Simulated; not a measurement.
Start from an ordered model of ZnInGaO4 (space group R3m, No. 160), with Ga and Zn in separate layers; in the real crystal they are mixed on one site.

```
CELL_PARAMETERS angstrom
      1.65551     0.95581     8.58742
     -1.65551     0.95581     8.58742
      0.00000    -1.91161     8.58742
ATOMIC_POSITIONS crystal
  In 0.99693 0.99693 0.99693
  Ga 0.21290 0.21290 0.21290
  Zn 0.78126 0.78126 0.78126
  O  0.13652 0.13652 0.13652
  O  0.87896 0.87896 0.87896
  O  0.28862 0.28862 0.28862
  O  0.70480 0.70480 0.70480
```

Cartesian axes are those of the cell as printed.

All numbers come from r2SCAN, PAW, 500 eV (no SOC), earlier PAW set.

For the base:

| Quantity | Value |
|---|---|
| Valence-band top at Γ | 0.00, 0.00, -0.60 eV |
| Band gap | 1.77 eV |

One thing is altered: a pure shear with ε_yz = ε_zy = 0.0120; the atoms relax in the strained cell.

Q: How does this affect the valence-band top at Γ and band gap?

A: The valence-band top at Γ (three highest levels, from the VBM) changes from 0.00, 0.00, -0.60 eV to 0.00, -0.02, -0.61 eV; the band gap decreases by 0.01 eV (1.77 eV → 1.76 eV).

Whether these cells are dynamically stable was not tested.
